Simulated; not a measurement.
# TeO2 (Pbca, No. 61; start mp-2125; structure not from a measured cell)

Computed with PBE-D3(BJ) (plane waves, PAW).

Settings: plane-wave cutoff 500 eV, 8×8×4 k mesh (along the axes of the cell as run), Fermi–Dirac smearing 0.05 eV, scalar-relativistic PAW data made under PBE.

Cell (relaxed at this level):

```yaml
crystal:
  lattice:
    - [5.44795, 0.00000, 0.00000]
    - [0.00000, 5.71115, 0.00000]
    - [0.00000, 0.00000, 11.83775]
  atoms:
    - { symbol: Te, position: [0.52230, 0.12714, 0.37974] }
    - { symbol: Te, position: [0.47770, 0.87286, 0.62026] }
    - { symbol: Te, position: [0.97770, 0.87286, 0.87974] }
    - { symbol: Te, position: [0.02230, 0.12714, 0.12026] }
    - { symbol: Te, position: [0.02230, 0.37286, 0.62026] }
    - { symbol: Te, position: [0.97770, 0.62714, 0.37974] }
    - { symbol: Te, position: [0.47770, 0.62714, 0.12026] }
    - { symbol: Te, position: [0.52230, 0.37286, 0.87974] }
    - { symbol: O, position: [0.71771, 0.42162, 0.32613] }
    - { symbol: O, position: [0.28229, 0.57838, 0.67387] }
    - { symbol: O, position: [0.78229, 0.57838, 0.82613] }
    - { symbol: O, position: [0.21771, 0.42162, 0.17387] }
    - { symbol: O, position: [0.21771, 0.07838, 0.67387] }
    - { symbol: O, position: [0.78229, 0.92162, 0.32613] }
    - { symbol: O, position: [0.28229, 0.92162, 0.17387] }
    - { symbol: O, position: [0.71771, 0.07838, 0.82613] }
    - { symbol: O, position: [0.35446, 0.66467, 0.96835] }
    - { symbol: O, position: [0.64554, 0.33533, 0.03165] }
    - { symbol: O, position: [0.14554, 0.33533, 0.46835] }
    - { symbol: O, position: [0.85446, 0.66467, 0.53165] }
    - { symbol: O, position: [0.85446, 0.83533, 0.03165] }
    - { symbol: O, position: [0.14554, 0.16467, 0.96835] }
    - { symbol: O, position: [0.64554, 0.16467, 0.53165] }
    - { symbol: O, position: [0.35446, 0.83533, 0.46835] }
```

* **band gap**: 2.12 eV (on the SCF k mesh)

Note: the relaxation could not lower the start's symmetry, so the cell can be a saddle point above a distorted one.

Spin–orbit coupling is not included.

A start named mp-… is a Materials Project structure, which need not be a measured phase.

The program is a code for electronic structure.
